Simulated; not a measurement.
Take AlP in the zinc blende structure (space group F-43m, No. 216; a = 5.4786 Å) as the base. Axes: x, y, z lie along the cube axes.

Computed with plane-wave PAW DFT at the r2SCAN level (unnamed code 500 eV), without spin-orbit coupling.

Free-standing slabs (2 atom(s) a layer) normal to [110] with 15 Å of vacuum; in-plane cell held at bulk.

One change was made to it. Results:

The band gap falls by 0.503 eV, from 1.93 eV to 1.42 eV; the gap character comes out as indirect, Γ → X; the shortest interatomic distance falls by 0.060 Å, from 2.372 Å to 2.312 Å.

Q: Which of these changes matches the shifts?
A. 1 layer
B. 2 layers
C. 7 layers
D. 3 layers

A: C, 7 layers. For comparison, the band gap in the other runs: 3 layers gives 0.71 eV; 2 layers gives 2.66 eV; 1 layer gives 0.67 eV.

Stability against distortions was not tested. Labels are those of the standard path for the cell's own space group.
